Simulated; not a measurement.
Base system: AlP in the zinc blende structure (space group F-43m, No. 216; a = 5.5078 Å). Axes: x, y, z lie along the cube axes.

Computed with PBE (PAW; 420 eV plane waves; spin-orbit coupling left out).

Base values:

| Item | Value |
|---|---|
| Band gap | 1.63 eV |
| Pressure | 0.00 GPa |
| Electron mass | 0.81 mₑ along k, 0.25 mₑ across (at X) |

One thing is altered: uniaxial strain ε_xx = −1.24 %, all other strain components held at zero, atoms relaxed at fixed cell.

Task: What happens to the band gap, pressure, hole mass and electron mass?

Result: The band gap falls by 0.10 eV to 1.53 eV; the pressure (mean of the normal stresses, compression positive) goes from zero to 1.05 GPa; the hole mass is 0.20 mₑ along x, 0.55 mₑ across (at Γ); the electron mass becomes 0.80 mₑ along k, 0.26 mₑ across (at X) (base: 0.81 mₑ along k, 0.25 mₑ across (at X)).

Effective masses come from finite differences of ±0.01 Å⁻¹. Along k means along the line from Γ to the band edge. No phonon test of stability was made.
